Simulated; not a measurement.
Structure of amorphous W30N20 (periodic cell): The frame is taken from the quench, at a set temperature of 300 K (mean kinetic temperature of the stretch 359 K), run with the CHGNet potential and a short-range wall. N atoms were pushed apart under 1.9 Å during the dynamics, to hinder bonds among them. The volume is set by the preparation, not predicted. It is a model cell: composition and starting density were chosen by hand, and all elements were melted together. Formal charges leave 120 electrons over. Levels lie close to the Fermi energy in this frame, and no moments were tried. The stretch lasted under a few ps.

```
CELL_PARAMETERS angstrom
      8.46173     0.00000     0.00000
      0.00000     8.46173     0.00000
      0.00000     0.00000     8.46173
ATOMIC_POSITIONS crystal
  W  0.52163 0.45785 0.36523
  W  0.99938 0.67142 0.63604
  W  0.31868 0.83423 0.55854
  W  0.68639 0.90907 0.64359
  W  0.36792 0.50423 0.62932
  W  0.33480 0.25985 0.85677
  W  0.35563 0.24857 0.19076
  W  0.82130 0.09384 0.36341
  W  0.73028 0.95435 0.96097
  W  0.91110 0.37258 0.49665
  W  0.34140 0.72027 0.21213
  W  0.47407 0.99049 0.34673
  W  0.67160 0.70953 0.23004
  W  0.98123 0.68807 0.27544
  W  0.73086 0.25300 0.91248
  W  0.14651 0.98744 0.29402
  W  0.05607 0.84349 0.96391
  W  0.50892 0.74652 0.89225
  W  0.34498 0.99207 0.00525
  W  0.51999 0.47810 0.02258
  W  0.60201 0.22940 0.59757
  W  0.81944 0.60057 0.95214
  W  0.03177 0.15970 0.03832
  W  0.27882 0.19836 0.51613
  W  0.02067 0.36714 0.79261
  W  0.69776 0.54717 0.66496
  W  0.85640 0.39863 0.18016
  W  0.16754 0.46573 0.35675
  W  0.04411 0.00387 0.63285
  W  0.19610 0.51387 0.02116
  N  0.81050 0.30840 0.69528
  N  0.53558 0.39872 0.78482
  N  0.04911 0.61448 0.86349
  N  0.52918 0.87990 0.11094
  N  0.52355 0.72650 0.64149
  N  0.07190 0.81203 0.46349
  N  0.85706 0.79630 0.10188
  N  0.10207 0.34105 0.17308
  N  0.13241 0.45362 0.59194
  N  0.76678 0.54143 0.38470
  N  0.88410 0.90896 0.77503
  N  0.27832 0.75688 0.96508
  N  0.04464 0.16084 0.45075
  N  0.80771 0.14695 0.12413
  N  0.69226 0.88730 0.40016
  N  0.33782 0.62216 0.42409
  N  0.16856 0.06040 0.84129
  N  0.55964 0.21006 0.35078
  N  0.46496 0.03053 0.60577
  N  0.49904 0.20277 0.01482
```

All values below come from PBE, scalar-relativistic without spin-orbit coupling (plane waves to 420 eV, PAW). Sampling: one k-point at (1/4, 1/4, 1/4); Fermi-Dirac width 0.1 eV; no spin polarisation. One k-point is coarse where levels lie close to the Fermi energy, as here: forces can move by some tenths of an eV/Å on a denser mesh.

### Question
What static pressure (without the ions' kinetic part) does the frame have on this sampling and cutoff?

### Answer
9.28 GPa

### Question
Predict the force on each atom.

### Answer

| atom | Fx | Fy | Fz |
|---|---|---|---|
| W1 | 0.77 | -0.51 | -1.06 |
| W2 | 0.14 | 0.43 | 1.40 |
| W3 | -0.33 | 0.21 | -0.39 |
| W4 | 0.55 | -0.21 | -0.85 |
| W5 | -0.05 | -0.27 | 1.84 |
| W6 | -1.03 | 0.37 | -1.96 |
| W7 | -2.76 | 0.06 | 1.91 |
| W8 | -0.44 | 0.32 | -0.66 |
| W9 | 0.77 | -0.21 | 1.35 |
| W10 | -1.02 | 1.04 | -1.32 |
| W11 | 0.98 | 0.16 | -0.54 |
| W12 | 0.53 | -0.70 | -0.34 |
| W13 | -1.04 | -0.63 | 0.11 |
| W14 | 0.21 | 2.18 | 0.21 |
| W15 | -1.34 | 0.87 | 0.92 |
| W16 | -0.65 | -1.42 | -0.38 |
| W17 | -0.78 | 0.44 | 0.35 |
| W18 | -0.39 | -0.61 | -1.80 |
| W19 | -0.82 | 0.91 | 1.51 |
| W20 | 0.40 | -1.06 | 0.61 |
| W21 | 0.26 | -0.40 | -0.41 |
| W22 | 1.09 | 1.13 | 0.16 |
| W23 | 1.30 | -0.26 | -0.61 |
| W24 | 0.46 | -0.75 | 0.91 |
| W25 | 0.49 | 1.80 | 0.90 |
| W26 | -0.33 | -0.28 | -0.27 |
| W27 | -0.30 | 0.02 | -0.25 |
| W28 | 1.00 | -0.26 | -0.75 |
| W29 | 0.79 | -0.42 | 0.05 |
| W30 | -0.42 | -0.19 | 0.00 |
| N31 | -0.97 | -0.59 | 0.64 |
| N32 | -0.85 | -0.59 | -0.28 |
| N33 | -0.24 | -1.68 | -1.14 |
| N34 | 0.78 | 0.72 | 0.43 |
| N35 | -0.21 | -0.60 | 1.00 |
| N36 | 0.72 | 1.28 | 0.26 |
| N37 | 0.97 | 0.31 | -1.50 |
| N38 | 1.20 | -0.50 | -0.53 |
| N39 | -1.40 | 0.64 | 1.28 |
| N40 | -0.03 | -0.17 | 0.07 |
| N41 | 0.61 | -0.37 | 1.20 |
| N42 | 0.53 | 0.17 | 0.29 |
| N43 | -0.99 | -0.67 | -0.41 |
| N44 | -0.23 | -0.15 | 0.42 |
| N45 | 0.35 | 0.21 | -1.11 |
| N46 | 0.27 | 0.09 | 0.34 |
| N47 | -0.33 | -0.80 | 0.35 |
| N48 | 1.02 | 1.14 | -0.37 |
| N49 | -1.19 | 0.05 | -0.70 |
| N50 | 1.95 | -0.21 | -0.88 |
(forces in eV/Å)
